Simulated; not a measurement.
**TlBr, response to strain**

The parent structure is TlBr in the CsCl type structure (space group Pm-3m, No. 221; a = 3.915 Å). Axes: x, y, z lie along the cube axes.

Strains are applied to the cell and any free atomic positions relax; under biaxial strain the out-of-plane vector relaxes too.

Method: PBEsol, without spin-orbit coupling.

```csv
"biaxial strain, plane normal [001], relaxed out of plane (%)",out-of-plane strain (%)
-3,2.80
-2.5,2.31
-2,1.82
-1.5,1.34
-1,0.88
-0.5,?
0,0.00
```

**Question.** Fit ε⊥ = −νε + γε² (strains in %) to the rows shown and predict the withheld row.

**Answer.** Least squares on the printed values gives ν = 0.86 (the biaxial Poisson response) and γ = 0.026 (largest residual 0.01 %); this predicts 0.43 %, and the run gives 0.43 %, in agreement.

Whether these cells are dynamically stable was not tested.
